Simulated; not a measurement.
zinc-blende BN: the defect Pt on the B site

Computed with PBE, PAW (plane waves to 420 eV). A supercell of 64 sites (2×2×2 repeats of a cell of 8 atoms) was used; the energies come from a 2×2×2 shifted sampling of its zone. Site at the start: the B site. Charged cells carry a point-charge image correction with potential alignment at far atoms. Dielectric constants: PBE linear response of the host. Host gap at this level: 4.46 eV. Finite-size and sampling errors can reach tenths of an eV here. The semilocal functional narrows the gap, so deep levels can fall outside it. Spin–orbit coupling is left out, which matters for these heavy elements. Each state is the lowest found from its start.

Charges with a result: +1, 0, −1. Others weren't obtained, and one of them could lie lower, also by skipping a charge.

```json
[
 {"charge": "+1†", "moment (μB)": "not spin-polarised", "largest move off a lattice site (Å)": "0.33", "image correction with alignment (eV)": "1.18", "above the lowest spin state (eV)": "0.00"},
 {"charge": "+1†", "moment (μB)": "0.0", "largest move off a lattice site (Å)": "0.33", "image correction with alignment (eV)": "1.18", "above the lowest spin state (eV)": "0.00"},
 {"charge": "0", "moment (μB)": "3.0", "largest move off a lattice site (Å)": "0.35", "image correction with alignment (eV)": "0.00", "above the lowest spin state (eV)": "0.00"},
 {"charge": "−1†", "moment (μB)": "2.0", "largest move off a lattice site (Å)": "0.37", "image correction with alignment (eV)": "-0.53", "above the lowest spin state (eV)": "0.00"},
 {"charge": "−1†", "moment (μB)": "not spin-polarised", "largest move off a lattice site (Å)": "0.37", "image correction with alignment (eV)": "-0.53", "above the lowest spin state (eV)": "0.19"}
]
```

† Not settled in this cell, so no level is given: charge +1: a level filled in part, a large or scattered potential alignment; charge −1: a level filled in part, a large or scattered potential alignment.

Starting moments that weren't kept: charge +1 began with 2 μB and ended with 0.0; charge 0 began with 1 μB and ended with 3.0. For charge +1 no state with a moment was thus compared, and one could lie lower than the rows shown.

Flagged in the runs: a doubtful potential alignment.
